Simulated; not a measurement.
A structure of Ni, three planes-slab on hcp Zr, six planes-slab (a run towards one local minimum of the spacing) (layers strained to one cell; started ferromagnetic) off equilibrium:

```xyz
45
Lattice="6.3165 0.0000 0.0000 -3.1582 5.4702 0.0000 0.0000 0.0000 37.3590" Properties=species:S:1:pos:R:3 pbc="T T T"
Zr     0.0000     1.8234     9.0000
Zr    -1.5791     4.5585     9.0000
Zr     3.1582     1.8234     9.0000
Zr     1.5791     4.5585     9.0000
Zr     1.5791     0.9117    11.5520
Zr     0.0000     3.6468    11.5520
Zr     4.7374     0.9117    11.5520
Zr     3.1582     3.6468    11.5520
Zr     0.0000     1.8234    14.1040
Zr    -1.5791     4.5585    14.1040
Zr     3.1582     1.8234    14.1040
Zr     1.5791     4.5585    14.1040
Zr     1.5791     0.9117    16.6560
Zr     0.0000     3.6468    16.6560
Zr     4.7374     0.9117    16.6560
Zr     3.1582     3.6468    16.6560
Zr     0.0000     1.8234    19.2080
Zr    -1.5791     4.5585    19.2080
Zr     3.1582     1.8234    19.2080
Zr     1.5791     4.5585    19.2080
Zr     1.5791     0.9117    21.7600
Zr     0.0000     3.6468    21.7600
Zr     4.7374     0.9117    21.7600
Zr     3.1582     3.6468    21.7600
Ni     0.0000     0.0000    24.3594
Ni    -0.4512     2.3444    24.3594
Ni    -0.9023     4.6888    24.3594
Ni     1.8047     1.5629    24.3594
Ni     1.3535     3.9073    24.3594
Ni     4.0606     0.7815    24.3594
Ni     3.6094     3.1258    24.3594
Ni     5.4141     1.0419    26.3594
Ni    -1.3535     3.3863    26.3594
Ni     1.3535     0.2605    26.3594
Ni     0.9024     2.6049    26.3594
Ni     0.4512     4.9493    26.3594
Ni     3.1582     1.8234    26.3594
Ni     2.7071     4.1678    26.3594
Ni     0.4512     1.3024    28.3594
Ni     0.0000     3.6468    28.3594
Ni     2.7071     0.5210    28.3594
Ni     2.2559     2.8653    28.3594
Ni     1.8047     5.2097    28.3594
Ni     4.5118     2.0839    28.3594
Ni    -2.2559     4.4283    28.3594
```
Starting moments (μB, in the order of the record's atoms Zr Zr Zr Zr Zr Zr Zr Zr Zr Zr Zr Zr Zr Zr Zr Zr Zr Zr Zr Zr Zr Zr Zr Zr Ni Ni Ni Ni Ni Ni Ni Ni Ni Ni Ni Ni Ni Ni Ni Ni Ni Ni Ni Ni Ni): 0.0 0.0 0.0 0.0 0.0 0.0 0.0 0.0 0.0 0.0 0.0 0.0 0.0 0.0 0.0 0.0 0.0 0.0 0.0 0.0 0.0 0.0 0.0 0.0 0.7 0.7 0.7 0.7 0.7 0.7 0.7 0.7 0.7 0.7 0.7 0.7 0.7 0.7 0.7 0.7 0.7 0.7 0.7 0.7 0.7.

Calculation: PBE+D3(BJ) (plane waves to 420 eV, PAW). Scalar-relativistic, without spin–orbit coupling. Its k-point mesh 6×6×1, Fermi–Dirac width 0.05 eV. A dipole correction is on.

Q: What forces act on the atoms (eV/Å, in the order given)?

A: 
```tsv
atom	Fx	Fy	Fz
Zr1	0.001	-0.001	0.336
Zr2	-0.001	0.000	0.336
Zr3	0.000	0.000	0.335
Zr4	0.001	0.001	0.336
Zr5	-0.001	-0.001	-0.484
Zr6	0.000	0.000	-0.487
Zr7	0.002	-0.001	-0.484
Zr8	0.000	0.002	-0.484
Zr9	-0.001	-0.003	-0.024
Zr10	-0.002	0.002	-0.024
Zr11	0.000	0.000	-0.025
Zr12	0.003	0.000	-0.024
Zr13	-0.003	0.003	0.122
Zr14	0.000	0.000	0.105
Zr15	-0.001	-0.004	0.122
Zr16	0.004	0.002	0.122
Zr17	-0.018	-0.006	0.125
Zr18	0.004	0.019	0.125
Zr19	0.000	0.000	0.081
Zr20	0.014	-0.012	0.125
Zr21	-0.108	-0.199	1.340
Zr22	0.000	0.000	1.314
Zr23	0.226	0.005	1.340
Zr24	-0.118	0.193	1.340
Ni25	0.000	0.000	-1.432
Ni26	0.028	-0.055	-1.322
Ni27	-0.062	0.004	-1.322
Ni28	0.086	0.180	-0.927
Ni29	0.034	0.052	-1.322
Ni30	-0.199	-0.015	-0.927
Ni31	0.113	-0.165	-0.927
Ni32	-0.019	-0.027	0.079
Ni33	0.020	0.008	0.040
Ni34	-0.014	0.030	0.079
Ni35	-0.017	0.014	0.040
Ni36	-0.003	-0.022	0.040
Ni37	0.000	0.000	0.149
Ni38	0.033	-0.003	0.079
Ni39	0.000	0.011	0.301
Ni40	0.000	0.000	0.320
Ni41	0.005	0.003	0.295
Ni42	0.000	-0.006	0.295
Ni43	-0.009	-0.005	0.301
Ni44	-0.005	0.003	0.295
Ni45	0.009	-0.006	0.301
```
